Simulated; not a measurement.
## MgSe, response to strain

Consider MgSe in the rock salt structure (space group Fm-3m, No. 225; a = 5.473 Å). Axes: x, y, z lie along the cube axes.

Strains are applied to the cell and any free atomic positions relax; under biaxial strain the out-of-plane vector relaxes too.

Level of theory: r2SCAN (PAW; 500 eV plane waves; no SOC), earlier PAW set.

Candidates:
(a) isotropic strain −4.33 %
(b) tensor shear ε_yz = −3.66 %
(c) isotropic strain −1.32 %
(d) uniaxial strain ε_yy = +3.05 %
(e) biaxial strain +4.98 %, plane normal [001], relaxed out of plane

For the base:

The band gap comes out as 2.48 eV.

Task: Order them by band gap, lowest first.

Result: (b) tensor shear ε_yz = −3.66 % (1.95 eV), (e) biaxial strain +4.98 %, plane normal [001], relaxed out of plane (2.09 eV), (d) uniaxial strain ε_yy = +3.05 % (2.30 eV), (c) isotropic strain −1.32 % (2.55 eV), (a) isotropic strain −4.33 % (2.71 eV)

Gaps are read on the SCF mesh and a high-symmetry path. Whether these cells are dynamically stable was not tested.
